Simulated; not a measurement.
Polytypes of SnC

SnC is not known as a bulk compound, so these crystals are hypothetical. Each stacking of close-packed layers was relaxed in full (another structure type may lie lower); h and c name layers with hexagonal and cubic neighbours, and n counts the layers along c. The k-point meshes leave errors of the order of half a meV per atom in these differences.

Levels used, each named beside its values: PBE (plane waves to 420 eV, PAW); HSE06 (plane waves to 420 eV, PAW). Geometries and values that name no level are of the first. Scalar-relativistic, without spin–orbit coupling. HSE06 ran on meshes of its own (6×6×6); its edges and gaps are taken over the mesh and over extra points off it, mostly where PBE has its edges.

```json
[
 {"polytype (h, c layers)": "3C (c)", "hexagonality (%)": "0", "space group": "F-43m", "a (Å)": "3.597", "c/(n a)": "0.8165", "E − E(3C), PBE (meV/atom)": "0.0", "PBE gap (eV)": "0.62", "HSE06 gap (eV)": "1.41"},
 {"polytype (h, c layers)": "21R (hccchcc)", "hexagonality (%)": "29", "space group": "R3m", "a (Å)": "3.595", "c/(n a)": "0.8170", "E − E(3C), PBE (meV/atom)": "-1.0", "PBE gap (eV)": "–", "HSE06 gap (eV)": "–"},
 {"polytype (h, c layers)": "12R (hcch)", "hexagonality (%)": "50", "space group": "R3m", "a (Å)": "3.594", "c/(n a)": "0.8175", "E − E(3C), PBE (meV/atom)": "-1.2", "PBE gap (eV)": "0.70", "HSE06 gap (eV)": "–"}
]
```
